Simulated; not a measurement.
**Si (diamond structure), cut as sphere centred on a tetrahedral void, 66 atoms under the ending, 1.37 nm across, dimers on {100} faces, Cl-ended**

Computed with PBE (plane waves to 420 eV, PAW).

k-points: zone centre alone; occupations: Fermi-Dirac, 0.020 eV; spin polarisation not allowed. No spin-orbit coupling.

 The relaxation kept the symmetry of its start, so a lower minimum of less symmetry isn't excluded.

Levels round the gap, from the highest filled one. The participation number counts the atoms that a level spreads over, the last column its weight on the outer atoms and the ending.

```json
[
 {"level": "filled, level 265", "E (eV)": "-0.52", "participation number": "70", "weight": "0.75"},
 {"level": "filled, level 266", "E (eV)": "-0.52", "participation number": "70", "weight": "0.75"},
 {"level": "filled, level 267", "E (eV)": "-0.41", "participation number": "75", "weight": "0.80"},
 {"level": "filled, level 268", "E (eV)": "-0.29", "participation number": "83", "weight": "0.78"},
 {"level": "filled, level 269", "E (eV)": "-0.29", "participation number": "83", "weight": "0.78"},
 {"level": "filled, level 270", "E (eV)": "0.00", "participation number": "68", "weight": "0.65"},
 {"level": "filled, level 271", "E (eV)": "0.00", "participation number": "68", "weight": "0.65"},
 {"level": "filled, level 272", "E (eV)": "0.00", "participation number": "68", "weight": "0.65"},
 {"level": "empty, level 273", "E (eV)": "1.66", "participation number": "82", "weight": "0.64"},
 {"level": "empty, level 274", "E (eV)": "1.66", "participation number": "82", "weight": "0.64"},
 {"level": "empty, level 275", "E (eV)": "1.74", "participation number": "75", "weight": "0.64"},
 {"level": "empty, level 276", "E (eV)": "1.94", "participation number": "83", "weight": "0.67"},
 {"level": "empty, level 277", "E (eV)": "2.07", "participation number": "75", "weight": "0.63"},
 {"level": "empty, level 278", "E (eV)": "2.07", "participation number": "75", "weight": "0.63"},
 {"level": "empty, level 279", "E (eV)": "2.07", "participation number": "75", "weight": "0.63"},
 {"level": "empty, level 280", "E (eV)": "2.22", "participation number": "86", "weight": "0.68"}
]
```
